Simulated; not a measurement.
CsCl-type TlI (high-temperature phase)

These are rVV10 (PAW) values and carry that method's errors.

Settings: plane-wave cutoff 520 eV, 8×8×8 k mesh, Fermi–Dirac smearing 0.01 eV, scalar-relativistic PAW data made under PBE.

Cell: relaxed at this level.

```
Property                                            Result
-------------------------------------------  -------------
equilibrium volume per atom                  37.82 Å³/atom
bulk modulus B0                                   23.2 GPa
band gap                                           1.56 eV
smallest direct gap on the k points sampled        1.87 eV
direct gap at Γ                                    6.70 eV
lattice parameter a                                4.229 Å
pressure derivative B′ of the bulk modulus             4.9
```

Spin–orbit coupling is not included; with these elements it can move the gap by several tenths of an eV or more.

Static lattice: no zero-point or thermal effects.

It cost around 40 core-seconds (rough) of CPU time.

The program is a quantum-chemistry and plane-wave code.
